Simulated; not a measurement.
The parent structure is MgSe in the rock salt structure (space group Fm-3m, No. 225).

```yaml
crystal:
  lattice:
    - [0.00000, 2.69565, 2.69565]
    - [2.69565, 0.00000, 2.69565]
    - [2.69565, 2.69565, 0.00000]
  atoms:
    - { symbol: Mg, position: [0.00000, 0.00000, 0.00000] }
    - { symbol: Se, position: [0.50000, 0.50000, 0.50000] }
```

Cartesian axes are those of the cell as printed.

The values are results of LDA (PAW; 420 eV plane waves; scalar-relativistic without spin-orbit coupling), not measurements.

One thing is altered: every lattice vector is shortened by 3.00 %; the atoms relax in the strained cell.

Predict the stress tensor and what it implies for the stiffness.

Stress of the strained cell less that of the base (GPa, compression positive):
```
   7.62    0.00    0.00
   0.00    7.62    0.00
   0.00    0.00    7.62
```

Then B = −ΔP/(ΔV/V₀) with ΔV/V₀ = -0.0873 gives secant stiffness values (nonlinear terms included at this strain): B ≈ 87 GPa.

As a check, the harmonic strain energy −½ V₀ Δσ:ε is 42 meV/atom; the computed energy rise is 38 meV/atom.

Whether these cells are dynamically stable was not tested.
